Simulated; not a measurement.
Cl_Ti in hcp Ti (start: the Ti site; 48-site cell, 4×4×4 shifted sampling), host crystal and elements as references (Δμ(Ti) = 0.00 eV, Δμ(Cl) = 0.00 eV; Cl taken from its element, since no compound that bounds it was computed at this level; only phases computed here count, gases as isolated molecules at 0 K). Method: PBE, PAW (plane waves to 420 eV). In charge state 0 (not spin-polarised) the formation energy is 0.63 eV. The crystal has 5.75 × 10^22 Ti sites per cm³. Reference phases: hcp Ti, Cl2 molecule in a box. Cl relaxed 0.45 Å off the Ti site, which lowers the site's symmetry to mm2.

Question: Estimate the concentration at 1300 K and these chemical potentials in the dilute limit, leaving out vibrational entropy and degeneracy. Take the crystal as still hcp, though real Ti is bcc at this temperature.

Answer: kT = 0.1120 eV; c = N exp(−E_f / kT) = 5.75 × 10^22 × exp(−5.6) ≈ 2 × 10^20 cm^-3. An error of 0.2 eV in E_f moves this by a factor of 6. Real equilibrium concentrations are far lower, since stable titanium chlorides, left out here, hold the chemical potential of Cl well below that of Cl2.
